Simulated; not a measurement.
Starting structure for H on the 1x1 (111) surface of fcc Ag, one in a 1x1 cell, started at the site 'hollow Ag-Ag-Ag over Ag at depth 4.7 Å'.

```
CELL_PARAMETERS angstrom
      2.93338     0.00000     0.00000
     -1.46669     2.54038     0.00000
      0.00000     0.00000    26.50000
ATOMIC_POSITIONS crystal
  Ag 0.33333 0.66667 0.36572
  Ag 0.66667 0.33333 0.45551
  Ag 0.00000 0.00000 0.54449
  Ag 0.33333 0.66667 0.63428
  H  0.66667 0.33333 0.66371
```

The numbers are results of PBE (plane waves to 420 eV, PAW), not measurements.

Slab: 5 atoms, 7.1 Å thick at the start under the adsorbate (thin: gaps and levels are the slab's own); k 12x12x1, smearing 0.1 eV, dipole-corrected; 2 atoms held, the rest relaxed; held to the start's symmetry, so lower structures may exist; no spin, no spin-orbit, no U, no dispersion correction. Held atoms (counted from 1): 1, 2.

Task: Which atoms move most when this structure relaxes, how far, and what energy is gained?

Result: the energy falls by 0.018 eV. At the end it is bonded to 3 Ag. In PBE it is, or lies within 0.03 eV of, the lowest of the starts that converged. Moves over a fifth of the largest (Å, atoms counted from 1):

```
atom    Δx    Δy    Δz
----  ----  ----  ----
H5    0.00  0.00  0.16
Ag4   0.00  0.00  0.13
```

Path of the relaxation:

```
step  E − E_final (eV)  largest force component (eV/Å)
----  ----------------  ------------------------------
1                0.018                           0.218
2                0.003                           0.151
3                0.000                           0.010
4                0.000                           0.010
```
